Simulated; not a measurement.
## A computed series for hypothetical CdI2 type SiO2: pressure series

Take SiO2 in the CdI2 type structure (space group P-3m1, No. 164; a = 2.6703 Å, c = 4.5421 Å; a hypothetical phase, not in the database extracts checked; layered, stacked along the Cartesian z axis) as the base.

Cell and atoms are relaxed at each pressure.

All numbers come from r2SCAN+rVV10 (PAW; 500 eV plane waves; no spin-orbit coupling).

| case | c/a ratio | lattice parameter a |
|---|---|---|
| base | 1.701 | 2.670 Å |
| pressure −1 GPa | 1.748 | 2.674 Å |
| pressure 7 GPa | 1.586 | 2.650 Å |
| pressure 15 GPa | 1.535 | 2.631 Å |
| pressure 50 GPa | 1.452 | 2.566 Å |
| pressure 75 GPa | 1.428 | 2.530 Å |
| pressure 100 GPa | 1.412 | 2.499 Å |

From pressure 75 GPa on, the axis ratios lie over 15 % from the base's, so the cell there is far from its starting form. Load acts through the strain it causes; cell and atoms are relaxed under it. Whether these cells are dynamically stable was not tested. Competing high-pressure phases were not computed.
